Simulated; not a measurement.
# How the lattice parameter a of HgTe (model structure, started from the cinnabar type, P3₂21, No. 154, 6 atoms in the cell) moves with the method

No measured value is used here.

```tsv
level (code)	value (Å)
PBE	4.732
PBEsol	4.512
PBE-D3(BJ)	4.525
```

Density-functional levels without +SOC have no spin–orbit coupling. The program's density-functional and Hartree–Fock values are scalar-relativistic unless marked +SOC, with PAW data made under PBE.

A model structure was made by putting elements into a prototype or built by hand; it is no filed structure, need not be a known phase, and can be a saddle point held by its symmetry.

The program is a first-principles code.
